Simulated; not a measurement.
YGe (model structure, started from the MnP type, Cmcm, No. 63, 8 atoms in the cell): properties by level of theory

```tsv
level (code)	volume per atom (Å³/atom)	enthalpy of formation (eV/atom)
PBE	[?]	-0.596
PBEsol	24.60	[?]
PBE-D3(BJ)	24.77	-0.630
```

Q: Complete the blanks.

A: 
- PBE, volume per atom (Å³/atom): 25.69
- PBEsol, enthalpy of formation (eV/atom): -0.619

The program's density-functional and Hartree–Fock values are scalar-relativistic unless marked +SOC, with PAW data made under PBE.

The computed numbers hold no vibrational or temperature effects.

A model structure was made by putting elements into a prototype or built by hand; it is no filed structure, need not be a known phase, and can be a saddle point held by its symmetry.
